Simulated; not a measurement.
A series of runs on a (110) slab of Co (cut from double-hcp cobalt, stacked ABAC, space group no. 194, not the ordinary hcp phase; 20 atoms in the cell)

```
Co
1.0
    4.35573     0.00000     0.00000
    0.00000     8.23301     0.00000
    0.00000     0.00000    16.94110
Co
20
Direct
  0.25000   0.00000   0.35417
  0.25000   0.50000   0.35417
  0.58333   0.75000   0.35417
  0.91667   0.25000   0.35417
  0.75000   0.00000   0.42708
  0.75000   0.50000   0.42708
  0.08333   0.75000   0.42708
  0.41667   0.25000   0.42708
  0.25000   0.00000   0.50000
  0.25000   0.50000   0.50000
  0.58333   0.75000   0.50000
  0.91667   0.25000   0.50000
  0.75000   0.00000   0.57291
  0.75000   0.50000   0.57291
  0.08333   0.75000   0.57291
  0.41667   0.25000   0.57291
  0.25000   0.00000   0.64583
  0.25000   0.50000   0.64583
  0.58333   0.75000   0.64583
  0.91667   0.25000   0.64583
```
Moments meant for the start (each program seeds them in its own way; μB, in the order of the atoms Co Co Co Co Co Co Co Co Co Co Co Co Co Co Co Co Co Co Co Co): 3.0 3.0 3.0 3.0 3.0 3.0 3.0 3.0 3.0 3.0 3.0 3.0 3.0 3.0 3.0 3.0 3.0 3.0 3.0 3.0.

Base run A: the program with PBE, PAW files, self-consistent single point.

Its settings: kpoints.mp_grid.grid = 5 3 1; hamiltonian.xc = pbe; hamiltonian.pseudopotentials = {kind: paw} (the program's default PAW files); magnetization.spin_polarized = true; scf.occupations.method = fermi_dirac; scf.occupations.width = 0.05 eV; efield.axis = 3; efield.dipole_correction = true.

The starting cell comes from a database of computed structures (which also holds hypothetical and non-ambient phases and stackings), without a prior relaxation at this level. The slab is cut from that crystal, and its faces are unrelaxed. Its lattice was rescaled in the plane by a random factor within 2.5 % of one. The magnetic order is the one reached from the typed start; others were not searched systematically.

ΔF is the free energy per atom less that of run A. 

These are the values that this program gave, and no reference: magnetic slabs can end in a higher state.

Run A gave: largest force (eV/Å) 0.980; size of the net moment (μB/atom) 1.81; TS (meV/atom) 11.6.

Runs:
- B: scf.occupations.method, scf.occupations.width = gaussian, 0.1 eV
- C: scf.occupations.method, scf.occupations.width = gaussian, 0.3 eV
- D: scf.occupations.method, scf.occupations.width = methfessel_paxton, 0.1 eV
- E: scf.occupations.method, scf.occupations.width = methfessel_paxton, 0.3 eV
- F: scf.occupations.method, scf.occupations.width = cold, 0.2 eV
- G: scf.occupations.method, scf.occupations.width = cold, 0.3 eV

### Question
What does run D change against A?

### Answer
The free energy rises by 5.8 meV/atom, the largest force moves little (0.980 to 0.986 eV/Å) and the size of the net moment hardly changes (1.81 to 1.82 μB/atom).

### Question
What does run F change against A?

### Answer
The free energy goes up by 5.5 meV/atom, the largest force moves little (0.980 to 0.988 eV/Å) and the size of the net moment moves little (1.81 to 1.80 μB/atom).

| run | ΔF (meV/atom) | largest force (eV/Å) | size of the net moment (μB/atom) | TS (meV/atom) |
|---|---|---|---|---|
| A | 0.00 | 0.980 | 1.81 | 11.6 |
| B | 2.3 | 0.984 | 1.81 | 7.2 |
| C | -25.4 | 0.935 | 1.79 | 61.3 |
| D | 5.8 | 0.986 | 1.82 | 0.1 |
| E | 5.2 | 0.990 | 1.80 | 0.4 |
| F | 5.5 | 0.988 | 1.80 | 1.6 |
| G | 4.4 | 0.984 | 1.79 | 3.8 |

Keys are those of the program.
